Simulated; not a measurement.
Step by step: formation energy of AlN (rock salt, Fm-3m) from the elements

We look at the formation energy of AlN (rock salt, Fm-3m) from the elements. Reaction: Al (fcc) + 1/2 N2 (gas) → AlN (rock salt). A negative value means that the right-hand side lies lower. The value is per atom of the solid.

AlN (rock salt, Fm-3m), 2 atoms in the cell; this is a cell whose start was taken from, or built on, an entry of a structure database, and that this text hasn't matched to a measured one. Conventional cell: a = 4.0698 Å, b = 4.0698 Å, c = 4.0698 Å, α = 90.00°, β = 90.00°, γ = 90.00°.

Setting: static, neutral cells (PAW) whose structures rest at the PBE level. The program runs with its PAW set soft_1. Other levels take these structures. The lattices are those relaxed with PBE, so at other levels the solids can be strained, which adds to the spread. A dispersion term (D3(BJ), or D4 for r2SCAN) was computed beside these levels and is taken off wherever the name lacks it.

Total energies of the cells in eV, at zero smearing width. They compare only within one column; the weights balance every element.

```tsv
cell	atoms	weight	r2SCAN	PBE+D3(BJ)
AlN (rock salt)	2	+2	-928.14808	-924.58652
Al (fcc)	1	−2	-540.40807	-537.84094
N2 (gas)	2	−1	-769.62317	-768.04477
```

r2SCAN: 2 × (-928.14808) − 2 × (-540.40807) − (-769.62317) = -5.857 eV; dividing by 4 atoms gives -1.46 eV/atom.

PBE+D3(BJ): 2 × (-924.58652) − 2 × (-537.84094) − (-768.04477) = -5.446 eV; dividing by 4 atoms gives -1.36 eV/atom.

What follows from the r2SCAN value: A formula unit of AlN has 2 atoms, so it forms with -1.4642 × 2 = -2.928 eV, or -282.5 kJ/mol at 96.485 kJ/mol per eV.
